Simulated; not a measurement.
We consider BaF2 (P6₃/mmc, No. 194, 6 atoms in the cell; start mp-8644; a measured phase of this formula has another space group), described by r²SCAN+rVV10 (PAW).

Numerical settings: plane-wave cutoff 560 eV, 12×12×6 k mesh (along the axes of the cell as run), Fermi–Dirac smearing 0.01 eV, scalar-relativistic PAW data made under PBE.

Cell (relaxed at this level):

```xyz
6
Lattice="4.3887 0.0000 0.0000 -2.1944 3.8007 0.0000 0.0000 0.0000 5.9125" Properties=species:S:1:pos:R:3 pbc="T T T"
Ba     0.0000     2.5338     1.4781
Ba     2.1944     1.2669     4.4344
F      0.0000     0.0000     2.9562
F      0.0000     0.0000     0.0000
F      2.1944     1.2669     1.4781
F      0.0000     2.5338     4.4344
```

Problem. Estimate the band gap and direct gap at Γ that the calculation returns.

Solution. 
band gap: 6.55 eV (on the SCF k mesh)
direct gap at Γ: 7.26 eV

Note: the relaxation could not lower the start's symmetry, so the cell can be a saddle point above a distorted one.

Spin–orbit coupling is not included.

Cost on a shared machine: about 4 core-minutes (a rough figure).

A start named mp-… is a Materials Project structure, which need not be a measured phase.
